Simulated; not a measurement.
Start of a relaxation of Co-slab on hBN (a run towards one local minimum of the spacing) (facing Co atop B, held by symmetry; layers strained to one cell; started ferromagnetic):

```
CELL_PARAMETERS angstrom
      2.50882     0.00000     0.00000
     -1.25441     2.17270     0.00000
      0.00000     0.00000    27.08500
ATOMIC_POSITIONS crystal
  B  0.33333 0.66667 0.35075
  N  0.66667 0.33333 0.35075
  Co 0.33333 0.66667 0.42828
  Co 0.00000 0.00000 0.50194
  Co 0.33333 0.66667 0.57560
  Co 0.00000 0.00000 0.64925
```
Starting moments (μB, in the order of the record's atoms B N Co Co Co Co): 0.0 0.0 1.7 1.7 1.7 1.7.

All values below come from PBE+D3(BJ) (plane waves to 420 eV, PAW). No spin–orbit coupling. Its k-point mesh 21×21×1, Fermi–Dirac width 0.05 eV. A dipole correction is on.

Held fixed: the whole cell; x and y of atoms 5, 6 are held; free forces relaxed under 0.012 eV/Å.

What does it relax into, and how much energy is released?

The energy falls by 0.465 eV, and the end has space group P3m1, which the start had and the run cannot lower; the largest move of an atom within the cell is 0.794 Å (N2).

```
CELL_PARAMETERS angstrom
      2.50882     0.00000     0.00000
     -1.25441     2.17270     0.00000
      0.00000     0.00000    27.08500
ATOMIC_POSITIONS crystal
  B  0.33333 0.66667 0.32173
  N  0.66667 0.33333 0.32142
  Co 0.33333 0.66667 0.44467
  Co 0.00000 0.00000 0.51564
  Co 0.33333 0.66667 0.59096
  Co 0.00000 0.00000 0.66214
```
Starting moments (μB, in the order of the record's atoms B N Co Co Co Co): 0.0 0.0 1.7 1.7 1.7 1.7.
